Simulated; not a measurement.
Here is the system:

```xyz
2
Lattice="0.0000 3.5089 3.4562 3.5089 0.0000 3.4562 3.5089 3.5089 0.0000" Properties=species:S:1:pos:R:3 pbc="T T T"
Rb     0.0000     0.0000     0.0000
Br     3.5089     3.5089     3.4562
```

No spin polarisation.

Level of theory: PBE, PAW, 420 eV (no spin-orbit coupling). Settings: 8×8×8 k-points, 0.05 eV Fermi–Dirac smearing.

Question: Predict the space group and electron mass.

Answer: The space group comes out as I4/mmm (No. 139) and the electron mass is 0.38 mₑ (at Γ).

The levels and masses belong to the bands next to the band gap. The cells carry an imposed strain or load. Masses are band curvatures over ±0.01 Å⁻¹ around the edge. Whether these cells are dynamically stable was not tested. The cell was made from RbBr in the rock salt structure (space group Fm-3m, No. 225) by this change: uniaxial strain ε_zz = −1.50 %.
